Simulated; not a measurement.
## Short convergence ladders for Yb (Fm-3m, 1 atom in the cell)

```yaml
crystal:
  lattice:
    - [0.00000, 2.75370, 2.75370]
    - [2.75370, 0.00000, 2.75370]
    - [2.75370, 2.75370, 0.00000]
  atoms:
    - { symbol: Yb, position: [0.00000, 0.00000, 0.00000] }
```

Base method: PBE (plane waves, PAW).

Base settings: basis.ecutwfc = 420 eV; kpoints.mp_grid.grid = 10 10 10; hamiltonian.xc = pbe; hamiltonian.pseudopotentials = {kind: paw} (the program's default PAW files); scf.occupations.method = fermi_dirac; scf.occupations.width = 0.1 eV.

The count of work is k-points × plane waves × bands × iterations; it is no time. Core times come from one kind of shared machine, to one figure; runs under 30 s give none.

**The q mesh of the phonons**

In this ladder: kpoints.mp_grid.grid = 12 12 12; phonons.method = dfpt.

Only quantities that move along the ladder and can be compared are tabulated.

Thermal sums run over frequencies interpolated from this q mesh.

| phonons.qmesh | vibrational free energy at 300 K (meV/atom) | core time / last (rough) |
|---|---|---|
| 2 2 2 | -109.55 | 0.02 |
| 3 3 3 | -110.36 | 0.06 |
| 4 4 4 | -110.73 | 0.2 |
| 6 6 6 | -110.74 | 1 |

Coarsest phonons.qmesh that holds the vibrational free energy at 300 K within 1 meV/atom of the last step, with all finer ones: 3 3 3, at about 0.06 of the last step's time; the step before is off by 1.2 meV/atom.

**The size of a vacancy's supercell**

On Yb (Fm-3m, 4 atoms in the cell), and larger cells.

Steps: 2 x 2 x 1 supercell, one Yb atom taken out, nothing relaxed; 2 x 2 x 2 supercell, one Yb atom taken out, nothing relaxed; and so on, with the mesh thinned in proportion.

Only quantities that move along the ladder and can be compared are tabulated.

| atoms | unrelaxed vacancy energy (eV) | count of work / last | core time / last (rough) |
|---|---|---|---|
| 4 | 1.209 | 0.13 | – |
| 8 | 1.361 | 0.095 | – |
| 12 | 1.343 | 0.81 | 0.3 |
| 18 | 1.323 | 1.7 | 1 |
| 27 | 1.317 | 1.0 | 1 |

Smallest size that holds the unrelaxed vacancy energy within 0.1 eV of the last step, with all finer ones: 8, at 0.095 of the last step's count of work; the step before is off by 0.11 eV.

On the base run: the starting cell has typed, rounded lattice constants, without a prior relaxation at this level. Its lattice was rescaled by up to half a per cent. Spin polarisation is off.

Left out of this page: 1 run of the series outside the window shown, repeating another row's setting, or not comparable.

Keys are those of the program.
